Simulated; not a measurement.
Consider Be₂C (space group Fm-3m, No. 225; a = 4.328 Å). Axes: x, y, z lie along the cube axes.

Computed with PBE, PAW, 420 eV (no spin-orbit coupling).

Base values:

| Quantity | Value |
|---|---|
| Valence-band top at Γ | 0.00, 0.00, 0.00 eV |

It is then changed as follows: tensor shear ε_xy = +1.71 % (engineering shear γ = 0.0342), atoms relaxed at fixed cell.

### Question
What happens to the valence-band top at Γ and energy relative to the base?

### Answer
The valence-band top at Γ (three highest levels, from the VBM) goes from 0.00, 0.00, 0.00 eV to 0.00, -0.07, -0.12 eV; the energy goes up by 5.0 meV/atom.

The levels and masses belong to the bands next to the band gap. The cells carry an imposed strain or load. No phonon test of stability was made.
